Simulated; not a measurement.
**(CdO)8/(HfC)8 rock salt (110) superlattice on HfC**

A (110) superlattice of 8 layers of CdO and 8 of HfC (both in the rock salt type), in-plane lattice that of HfC; the cell holds Cd8O8Hf8C8.

The numbers are results of PBE (plane waves to 420 eV, PAW), not measurements. No spin–orbit coupling. Its k-point mesh 11×8×2, Fermi–Dirac width 0.05 eV.

| Item | Value |
|---|---|
| period | 27.15 Å |
| in-plane lattice vector | 3.289 Å |
| strain of bulk CdO held on this lattice, in plane and along the normal | -2.43 and -2.46 %, then +2.70 % |
| band offsets | not given, since the middle of a layer isn't like its bulk (the averaged potential bends, or planes rumple or pair) |

```xyz
32
Lattice="3.2893 0.0000 0.0000 0.0000 4.6506 0.0000 0.0000 0.0000 27.1471" Properties=species:S:1:pos:R:3 pbc="T T T"
Cd     0.0000     0.0000    -0.0777
O      0.0000     2.3253    -0.2165
Cd     1.6447     2.3253     1.7765
O      1.6447     0.0000     1.7165
Cd     0.0000     0.0000     3.4700
O      0.0000     2.3253     3.4345
Cd     1.6447     2.3253     5.2184
O      1.6447     0.0000     5.2077
Cd     0.0000     0.0000     6.9341
O      0.0000     2.3253     6.9448
Cd     1.6447     2.3253     8.6825
O      1.6447     0.0000     8.7181
Cd     0.0000     0.0000    10.3760
O      0.0000     2.3253    10.4360
Cd     1.6447     2.3253    12.2303
O      1.6447     0.0000    12.3690
Hf     0.0000     0.0000    13.8977
C      0.0000     2.3253    13.9804
Hf     1.6447     2.3253    15.5269
C      1.6447     0.0000    15.4963
Hf     0.0000     0.0000    17.1926
C      0.0000     2.3253    17.1960
Hf     1.6447     2.3253    18.8237
C      1.6447     0.0000    18.8158
Hf     0.0000     0.0000    20.4759
C      0.0000     2.3253    20.4838
Hf     1.6447     2.3253    22.1070
C      1.6447     0.0000    22.1036
Hf     0.0000     0.0000    23.7727
C      0.0000     2.3253    23.8033
Hf     1.6447     2.3253    25.4019
C      1.6447     0.0000    25.3192
```
